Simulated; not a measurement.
# ZnS: response to strain

The reference is ZnS in the zinc blende structure (space group F-43m, No. 216; a = 5.357 Å).

Strains are applied to the cell and any free atomic positions relax.

Computed with PBEsol, scalar-relativistic without spin-orbit coupling.

Notes on the quantities. energy relative to the base: free energy F.

```tsv
isotropic strain (%)	energy relative to the base (meV/atom)
-3	42.5
-2	18.2
-1.5	?
-0.5	1.1
0	0.0
0.5	1.1
1.5	9.1
2	16.0
2.5	24.5
```

Question: Fit ΔE = Aε² + Bε³ (ε in %) to the rows shown and predict the withheld row.

Answer: Least squares on the printed values gives A = 4.28 and B = -0.15 meV/atom (largest residual 0.1 meV/atom); this predicts 10.1 meV/atom, and the run gives 10.0 meV/atom, in agreement.

No phonon test of stability was made.
